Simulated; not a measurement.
The starting structures come from a database of crystals and need not be the phases stable at ambient conditions.

 Where the default PAW files enter, the runs use the earlier of the program's two default sets.

**Evanescent states of Sr$_{4}$P$_{2}$O (I4/mmm, not sure to be the ambient phase, 7 atoms a cell, 26.5 Å³ an atom) along the normal of (101)**

Computed with r2SCAN (plane waves, PAW).

No gap correction and no spin-orbit coupling.

Energies count from the valence-band top; κ is the least over a 8×4 mesh across the current.

```csv
E (eV),κ (1/Å),where
0.04,0.069,Γ
0.14,0.093,Γ
0.23,0.111,Γ
0.32,0.123,off Γ
0.41,[?],off Γ
0.49,[?],off Γ
0.58,[?],off Γ
0.68,[?],off Γ
0.77,[?],off Γ
0.85,[?],off Γ
0.94,[?],off Γ
1.03,[?],off Γ
1.12,[?],off Γ
1.22,0.124,off Γ
1.30,0.112,off Γ
1.40,0.095,off Γ
1.49,0.067,off Γ
```

**Question.** Fill in the missing entries.

**Answer.** 
- 0.41, κ (1/Å): 0.131
- 0.49, κ (1/Å): 0.137
- 0.58, κ (1/Å): 0.141
- 0.68, κ (1/Å): 0.144
- 0.77, κ (1/Å): 0.145
- 0.85, κ (1/Å): 0.145
- 0.94, κ (1/Å): 0.143
- 1.03, κ (1/Å): 0.139
- 1.12, κ (1/Å): 0.133
